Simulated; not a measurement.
Starting structure for a constructed model of the (111) surface of fcc Al, a layer of Ag in place of the third plane (bottom of the slab: a bare face, its two planes held).

```xyz
6
Lattice="2.8581 0.0000 0.0000 -1.4290 2.4752 0.0000 0.0000 0.0000 28.0000" Properties=species:S:1:pos:R:3 pbc="T T T"
Al     0.0000     1.6501     8.0219
Al     1.4290     0.8251    10.3556
Al     0.0000     0.0000    12.6892
Ag     0.0000     1.6501    15.1668
Al     1.4290     0.8251    17.6444
Al     0.0000     0.0000    19.9781
```

All values below come from PBE (plane waves to 420 eV, PAW).

Slab: 6 atoms, 12.0 Å thick at the start with caps and adatoms (thin: gaps and levels are the slab's own); k 15x15x1, smearing 0.1 eV, dipole-corrected; 2 atoms held, the rest relaxed; held to the start's symmetry, so lower structures may exist; no spin, no spin-orbit, no U. Held atoms (counted from 1): 1, 2.

**Question.** Which atoms move most when this structure relaxes, how far, and what energy is gained?

**Answer.** the energy falls by 0.072 eV. In PBE it is, or lies within 0.01 eV a 1x1 cell of, the lowest of the 2 structures of its composition computed so far; subsurface sites and larger cells were not tried. Moves over a fifth of the largest (Å, atoms counted from 1):

| atom | Δx | Δy | Δz |
|---|---|---|---|
| Al6 | 0.00 | 0.00 | -0.37 |
| Al5 | 0.00 | 0.00 | -0.36 |
| Ag4 | 0.00 | 0.00 | -0.17 |

Path of the relaxation:

| step | E − E_final (eV) | largest force component (eV/Å) |
|---|---|---|
| 1 | 0.072 | 0.418 |
| 2 | 0.021 | 0.171 |
| 3 | 0.002 | 0.032 |
| 4 | 0.000 | 0.034 |
| 5 | 0.000 | 0.002 |
